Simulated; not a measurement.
```
CELL_PARAMETERS angstrom
      4.06417     0.00000     0.00000
      0.00000     5.74176     0.00000
      0.00000     0.00000    12.24707
ATOMIC_POSITIONS crystal
  Ge 0.00000 0.99959 0.00333
  Ge 0.50000 0.24926 0.99802
  Ge 0.50000 0.48892 0.16742
  Ge 0.00000 0.73937 0.16653
  Ge 0.00000 0.98892 0.33307
  Ge 0.50000 0.23937 0.33397
  Ge 0.50000 0.49959 0.49716
  Ge 0.00000 0.74926 0.50247
  Ga 0.00000 0.00991 0.66451
  As 0.50000 0.26296 0.66761
  Ga 0.50000 0.50991 0.83598
  As 0.00000 0.76296 0.83288
```

All values below come from PBE (plane waves to 420 eV, PAW). Scalar-relativistic, without spin–orbit coupling; PBE gaps are too small against experiment. Its k-point mesh 8×6×3, Fermi–Dirac width 0.01 eV.

Problem. This cell holds two materials in layers. Name them, and give its gap.

Solution. A (110) superlattice of 4 layers of Ge and 2 of GaAs (both in the zinc blende type), in-plane lattice that of GaAs; the cell holds Ge8Ga2As2; the substrate's cell, relaxed on its own mesh, departs from cubic by 0.1 %.
```
Item                                                                                             Value
---------------------------------------------------------------------  -------------------------------
strain of bulk Ge held on this lattice, in plane and along the normal  -0.24 and -0.34 %, then +0.22 %
PBE gap of the superlattice over the mesh and listed points off it                       under 0.05 eV
```
